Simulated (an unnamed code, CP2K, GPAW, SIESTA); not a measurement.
# ZnF2 (P4_2/mnm, 6 atoms in the cell) computed with different codes at matched settings

Self-consistent single point.

```
ZnF2
1.0
    4.70000     0.00000     0.00000
    0.00000     4.70000     0.00000
    0.00000     0.00000     3.13000
Zn F
2 4
Direct
  0.00000   0.00000   0.00000
  0.50000   0.50000   0.50000
  0.30300   0.30300   0.00000
  0.80300   0.19700   0.50000
  0.19700   0.80300   0.50000
  0.69700   0.69700   0.00000
```

Shared settings, as the unnamed code writes them: kpoints.mp_grid.grid = 5 5 7; scf.occupations.method = fermi_dirac; scf.occupations.width = 0.01 eV. Potentials and cutoffs stand in the table.

| code | model | pressure (GPa) | largest force (eV/Å) | gap on the mesh (eV) | cutoff |
|---|---|---|---|---|---|
| CP2K | PBEsol, GPW, DZVP-MOLOPT-SR-GTH basis, GTH-PBE potentials (GTH_POTENTIALS) | 2.22 | 0.201 | 3.263 | grid 600 Ry |
| GPAW | PBEsol, GPAW PAW datasets PBEsol (made by gpaw-setup) | – | 0.037 | 3.374 | 950 eV |
| SIESTA | GGA PBEsol, numerical atomic orbitals DZP, PseudoDojo PBEsol standard norm-conserving potentials (rewritten from UPF to PSML) | -1.06 | 0.008 | 4.171 | grid 300 Ry |
| unnamed code | PBEsol, default PAW files made with PBE | -0.24 | 0.034 | 3.432 | 420 eV |

A dash marks a value that a program does not give, or that is left out as unsure.

Gaps are read on the mesh.

The spread over the programs that give each value: pressure within 3.28 GPa; largest force within 0.193 eV/Å; gap on the mesh within 0.908 eV.

CP2K and SIESTA use small atom-centred bases, whose incompleteness enters pressures, forces and empty levels differently from a plane-wave cutoff. The unnamed code's pressure is given at a fixed set of plane waves, as the other plane-wave codes print theirs; with its correction for the finite basis it is 0.67 GPa (the shift of 0.91 GPa shows how far the cutoff is from converged). The pressure of GPAW is left out: its cutoff lies under the one at which its stress was checked. In the gap, CP2K (by 0.140) and SIESTA (by 0.768) lie more than 0.12 eV from the median of the plane-wave programs. In the force vectors, CP2K (by 0.165) lies more than 0.08 eV/Å from the median of the plane-wave programs.

The starting cell has typed, rounded lattice constants, without a prior relaxation at this level.

Left out of this page: FLEUR (with a known weakness of the program).

Keys are those of the unnamed code.
